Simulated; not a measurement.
Surface: wurtzite AlN(10-10), 3x2 cell, 3 double layers, lowest double layer fixed; cell 9.3 x 10.0 Å; about 6 Å thick over the host's atoms, 24 atoms held. Computed with PBE-D3(BJ) (plane waves to 420 eV, PAW). k mesh 1 x 1 x 1. The slab states were run without spin polarisation. Slab thickness, cell and mesh are as stated and are not converged limits. All energies are electronic energies at 0 K, without vibrations. Each state was relaxed from one prepared geometry.

One CO2 a cell is brought to wurtzite AlN(10-10). Relaxed result near the molecule:

```csv
atom,x (Å),y (Å),z (Å)
Al(14),1.438,7.475,6.261
N(15),1.542,9.328,6.348
Al(25),3.114,9.857,7.265
N(36),3.114,6.939,6.932
Al(37),3.114,5.060,7.256
Al(38),4.790,7.475,6.261
N(39),4.686,9.328,6.348
C(c0),3.114,7.189,8.298
O(c1),3.114,6.076,8.977
O(c2),3.114,8.397,8.727
```

What is the adsorption energy against the free CO2 and the slab before, and how much of it is dispersion?

-2.42 eV (negative: bound); the D3 term gives -0.32 eV of it. Bonds to the surface: Al(25)-O(c2) 2.07 Å, N(36)-C(c0) 1.39 Å, Al(37)-O(c1) 2.00 Å. Al(37) and C(c0), 2.37 Å apart, face each other across the Al-N-C-O ring and aren't bonded.
